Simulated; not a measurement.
A 63-atom cell of C vacancy + C vacancy + Ca interstitial in diamond, charge 0, off equilibrium (a step of a relaxation). These are PBE, PAW (plane waves to 420 eV) values and carry that method's errors. 2×2×2 shifted k-points, no spin polarisation. The relaxation began from host sites, with small random moves.

```
63
Lattice="7.143 0.000 0.000 0.000 7.143 0.000 0.000 0.000 7.143" Properties=species:S:1:pos:R:3 pbc="T T T"
C     -0.028     1.745     1.752
C      0.845     2.662     2.711
C      1.741     0.033     1.807
C      1.775     1.764     0.055
C      2.701     0.930     2.720
C      2.624     2.669     0.869
C      0.056    -0.015     3.586
C     -0.015     1.799     5.301
C      0.942     0.877     4.434
C      0.845     2.644     6.260
C      1.733     0.017     5.380
C      1.846     1.788     3.569
C      2.737     0.902     6.261
C      2.682     2.686     4.461
C     -0.003     3.514     0.018
C      0.004     5.396     1.740
C      0.922     4.481     0.843
C      0.836     6.236     2.691
C      1.762     3.626     1.794
C      1.726     5.364     0.002
C      2.673     4.470     2.675
C      2.709     6.271     0.846
C     -0.004     3.567     3.565
C      0.023     5.401     5.323
C      0.892     4.473     4.468
C      0.886     6.236     6.192
C      1.785     3.579     5.353
C      1.778     5.359     3.575
C      2.680     4.473     6.252
C      2.684     6.250     4.457
C      3.574    -0.054     0.026
C      3.629     1.778     1.801
C      4.470     0.939     0.931
C      4.457     2.682     2.674
C      5.380    -0.035     1.829
C      5.304     1.761    -0.014
C      6.225     0.851     2.713
C      6.219     2.709     0.934
C      3.566     0.007     3.569
C      3.569     1.782     5.350
C      4.461     0.901     4.466
C      4.473     2.681     6.248
C      5.307    -0.007     5.325
C      5.365     1.785     3.576
C      6.279     0.840     6.247
C      6.242     2.678     4.468
C      3.571     3.566    -0.007
C      3.570     5.355     1.794
C      4.457     4.460     0.892
C      4.473     6.250     2.678
C      5.356     3.570     1.777
C      5.306     5.373    -0.026
C      6.250     4.467     2.670
C      6.302     6.220     0.886
C      3.578     3.578     3.570
C      3.577     5.364     5.358
C      4.456     4.467     4.462
C      4.466     6.227     6.195
C      5.353     3.575     5.364
C      5.356     5.351     3.578
C      6.197     4.440     6.238
C      6.236     6.229     4.519
Ca     0.439     0.499     0.419
```

Q: Which atoms (counted from 1) feel the largest forces, and how much energy is released by the end of this relaxation?

A: 
```
atom     Fx     Fy     Fz  size (eV/Å)
----  -----  -----  -----  -----------
C1    -1.94   6.14   7.33         9.75
C45   -6.72   2.93  -5.98         9.46
C4     5.63   5.33  -3.63         8.56
C54   -6.59  -2.46   0.66         7.07
C3     5.79  -1.46   3.75         7.05
Ca63   0.22  -4.20   0.27         4.22
```
Relaxation lowers the energy by 7.45 eV.
